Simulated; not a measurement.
The starting structures come from a database of crystals and need not be the phases stable at ambient conditions.

Evanescent states of Sr2NCl (R-3m, not sure to be the ambient phase, 4 atoms a cell, 23.1 Å³ an atom) along the normal of (110)

All values below come from r2SCAN (plane waves, PAW).

The gap is the functional's own, uncorrected, and κ follows it; spin-orbit coupling is left out.

Energies count from the valence-band top; κ is the least over a 6×4 mesh across the current.

```json
[
 {"E (eV)": "0.06", "κ (1/Å)": "0.132", "where": "Γ"},
 {"E (eV)": "0.18", "κ (1/Å)": "0.201", "where": "Γ"},
 {"E (eV)": "0.30", "κ (1/Å)": "0.219", "where": "Γ"},
 {"E (eV)": "0.42", "κ (1/Å)": "0.233", "where": "Γ"},
 {"E (eV)": "0.54", "κ (1/Å)": "[?]", "where": "Γ"},
 {"E (eV)": "0.66", "κ (1/Å)": "[?]", "where": "Γ"},
 {"E (eV)": "0.78", "κ (1/Å)": "[?]", "where": "Γ"},
 {"E (eV)": "0.90", "κ (1/Å)": "[?]", "where": "Γ"},
 {"E (eV)": "1.02", "κ (1/Å)": "[?]", "where": "Γ"},
 {"E (eV)": "1.14", "κ (1/Å)": "[?]", "where": "Γ"},
 {"E (eV)": "1.26", "κ (1/Å)": "[?]", "where": "Γ"},
 {"E (eV)": "1.38", "κ (1/Å)": "[?]", "where": "Γ"},
 {"E (eV)": "1.50", "κ (1/Å)": "[?]", "where": "Γ"},
 {"E (eV)": "1.62", "κ (1/Å)": "[?]", "where": "Γ"},
 {"E (eV)": "1.74", "κ (1/Å)": "0.213", "where": "Γ"},
 {"E (eV)": "1.86", "κ (1/Å)": "0.185", "where": "Γ"},
 {"E (eV)": "1.98", "κ (1/Å)": "0.149", "where": "Γ"},
 {"E (eV)": "2.10", "κ (1/Å)": "0.099", "where": "Γ"}
]
```

What belongs in the gaps?


- 0.54, κ (1/Å): 0.242
- 0.66, κ (1/Å): 0.248
- 0.78, κ (1/Å): 0.252
- 0.90, κ (1/Å): 0.253
- 1.02, κ (1/Å): 0.253
- 1.14, κ (1/Å): 0.251
- 1.26, κ (1/Å): 0.247
- 1.38, κ (1/Å): 0.242
- 1.50, κ (1/Å): 0.234
- 1.62, κ (1/Å): 0.226
